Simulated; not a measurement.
## HgSe: biaxial strain +2.50 %, plane normal [111], relaxed out of plane

Consider HgSe in the zinc blende structure (space group F-43m, No. 216; a = 6.133 Å). Axes: x, y, z lie along the cube axes.

Modification: tensile biaxial strain of 2.50 % in the plane normal to [111], as in epitaxy on a mismatched substrate; the out-of-plane cell vector and the atoms relax.

Calculations: plane-wave PAW DFT at the PBEsol level (unnamed code 420 eV), no spin-orbit coupling. Settings: 9×9×9 k-points, 0.05 eV Fermi–Dirac smearing.

```csv
quantity,base,changed,shift
volume per atom,28.83 Å³,29.64 Å³,+0.81 Å³
space group,F-43m (No. 216),R3m (No. 160),–
energy relative to the base (free energy F),0 meV/atom,+9.4 meV/atom,+9.4 meV/atom
"pressure (mean of the normal stresses, compression positive)",0.0 GPa,-1.4 GPa,-1.4 GPa
band gap,zero,zero,–
"valley order (the lowest conduction-band minima on the path, energy above the VBM, named in the base's zone)",–,Γ 0.03 eV; L along [111] 0.66 eV; L along [1-1-1] 1.09 eV,–
out-of-plane strain (rough),–,-2.14 %,–
mean in-plane stress (compression positive) (rough),–,-2.1 GPa,–
```

Final structure (turned so that z lies along the plane normal):

```
HgSe
1.0
    4.44495     0.00000     0.00000
    2.22247     3.84944     0.00000
    2.22247    -1.28315     3.46486
Hg Se
1 1
Direct
  0.00683   0.99659   0.98976
  0.49317   0.25341   0.76024
```

Cost of the whole job for the changed cell (relaxation, final SCF and bands): around 50 core-seconds (rough).

Without a gap, meshes like the base's 9×9×9 leave anisotropic stresses uncertain by several tenths of a GPa, and small strain energies with them. With Hg present, leaving out spin-orbit coupling can change the band edges. No phonon test of stability was made. All final runs are without spin polarisation. Gaps under 0.05 eV, about the width of the smearing, are given as zero. The zero gap of unstrained HgSe is no artefact of the functional: zinc blende HgSe is known as a semimetal with inverted bands at Γ. The small splitting under strain is less certain.
